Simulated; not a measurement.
The parent structure is Cu in the fcc (Cu type) structure (space group Fm-3m, No. 225; a = 3.630 Å; relaxed with 0.1 eV smearing). Axes: x, y, z lie along the cube axes.

Level of theory: PBE (PAW; 420 eV plane waves; spin-orbit coupling left out).

For the base:

```
Item                            Result
-----------------------------  -------
Pressure                       0.0 GPa
Shortest interatomic distance  2.567 Å
```

Perturbation: tensor shear ε_xy = +1.14 % (engineering shear γ = 0.0228), atoms relaxed at fixed cell.

**Question.** Estimate the effect on the energy relative to the base, pressure and shortest interatomic distance.

**Answer.** The energy goes up by 1.5 meV/atom; the pressure (mean of the normal stresses, compression positive) hardly moves (0.0 GPa against 0.1 GPa); the shortest interatomic distance decreases by 0.0293 Å to 2.537 Å.

The cells carry an imposed strain or load. Whether these cells are dynamically stable was not tested. All final runs are without spin polarisation.
